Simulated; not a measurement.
Input and output of a self-consistent single point for YPt2 (Fd-3m, 6 atoms in the cell) (unnamed code).

Method of the run: PBEsol with spin-orbit coupling, PAW files made with PBE (plane waves; the unnamed code).

```
YPt2
1.0
    0.00000     3.82539     3.82539
    3.82539     0.00000     3.82539
    3.82539     3.82539     0.00000
Y Pt
2 4
Direct
  0.50000   0.50000   0.50000
  0.75000   0.75000   0.75000
  0.62500   0.12500   0.12500
  0.12500   0.12500   0.62500
  0.12500   0.62500   0.12500
  0.12500   0.12500   0.12500
```

Reference input (self-consistent single point, DFT, PBEsol, plane waves, PAW files made with PBE): basis.ecutwfc = 30.9 Ry; kpoints.mp_grid.grid = 6 6 6; hamiltonian.xc = pbesol; hamiltonian.pseudopotentials = {kind: paw} (the program's default PAW files); scf.occupations.method = gaussian; scf.occupations.width = 0.0073 Ry. This run's input differs from it in these lines:

Unnamed-code input:
```diff
@@ -19,3 +19,6 @@
   xc: pbesol
-  pseudopotentials: { kind: paw }
+  pseudopotentials: { kind: paw_fr }
+magnetization:
+  noncollinear: true
+  spin_orbit: true
 scf:
```

Log, with long lists cut:

```
SCF iter   1: F=—  HF=-57297.001049 eV  |F-HF|=—  |Δ(HF+E_count)|=         —  Δρ=2.63e-1  dr2=1.96e2  dr2_m=0.00e0 (ungated)  ethr=3.10e-3  |M|=0.00e0 ∫|m|=0.00e0 μB  |m|>n=0.0e0 m-floor=0.0e0 τ_xc=0.0e0  β_m=0.30  ⟨swp⟩=6.0  Hψ=3952  notcnv=0
all-band conjugate gradients solve this SCF's bands
preconditioner: auto → Kerker (q_TF=auto, 2.650 Å⁻¹)
spin=Noncollinear: Kerker preconditioning applied to the charge; magnetization (m_x, m_y, m_z) channels mix plain (no charge-response kernel on spin).
   [... lines left out ...]
SCF iter  10: F=—  HF=-57275.729307 eV  |F-HF|=—  |Δ(HF+E_count)|=   1.68e-4  Δρ=3.75e-6  dr2=3.41e-8  dr2_m=0.00e0 (ungated)  ethr=1.06e-10  |M|=0.00e0 ∫|m|=0.00e0 μB  |m|>n=0.0e0 m-floor=0.0e0 τ_xc=0.0e0  β_m=0.99  ⟨swp⟩=9.9  Hψ=4455  notcnv=0
SCF iter  11: F=-57275.729307 eV  HF=-57275.729307 eV  |F-HF|=3.64e-11  |Δ(HF+E_count)|=   3.44e-9  Δρ=4.68e-7  dr2=2.43e-10  dr2_m=0.00e0 (ungated)  ethr=3.63e-11  |M|=0.00e0 ∫|m|=0.00e0 μB  |m|>n=0.0e0 m-floor=0.0e0 τ_xc=0.0e0  ⟨swp⟩=2.0  Hψ=2206  notcnv=0
SCF 1 converged in 11 iterations: F = -57275.729307 eV  dr2 = 2.43e-10
Magnetization: |M| = 0.0000 μB,  M = (+0.0000, +0.0000, +0.0000) μB
Absolute magnetization: 0.0000 μB (∫|m|)
  site 0: m = (+0.0000, +0.0000, +0.0000) μB, |m| = 0.0000 μB  (R = 1.31 Å)
  site 1: m = (+0.0000, +0.0000, +0.0000) μB, |m| = 0.0000 μB  (R = 1.31 Å)
  site 2: m = (+0.0000, +0.0000, +0.0000) μB, |m| = 0.0000 μB  (R = 1.12 Å)
  site 3: m = (+0.0000, +0.0000, +0.0000) μB, |m| = 0.0000 μB  (R = 1.12 Å)
  site 4: m = (+0.0000, +0.0000, +0.0000) μB, |m| = 0.0000 μB  (R = 1.12 Å)
  site 5: m = (+0.0000, +0.0000, +0.0000) μB, |m| = 0.0000 μB  (R = 1.12 Å)
Free energy (F): -57275.729307 eV
Internal energy: -57275.720377 eV  (E = F + TS)
E sigma→0 (E₀):  -57275.724842 eV
Entropy (-TS):   -0.008930 eV (-1.488 meV/atom)
Fermi energy:    18.341789 eV
   [... lines left out ...]
  atom   1  Y      0.00000000    -0.00000000     0.00000000
   [... zero for the other atoms too ...]
--- Stress (GPa, compression-positive) ---
       -4.315145      -0.000000      -0.000000
        0.000000      -4.315145      -0.000000
        0.000000       0.000000      -4.315145
  P = ⅓ Tr σ = -4.3151 GPa (-43.151 kbar)
  The stress holds the Pulay correction. Without it, at fixed plane waves, as pw.x and ABINIT print it: P = -4.4775 GPa
```

The run converged in 11 iterations. Against the reference run the pressure goes from -3.82 to -4.32 GPa.

The starting cell comes from a database of computed structures (which also holds hypothetical and non-ambient phases and stackings), without a prior relaxation at this level. With a pressure of about -4 GPa the cell is away from its equilibrium volume at this level. The unnamed code's pressure includes its estimate of the finite-basis (Pulay) stress.

Cost on one core of a shared machine: roughly 50 s.
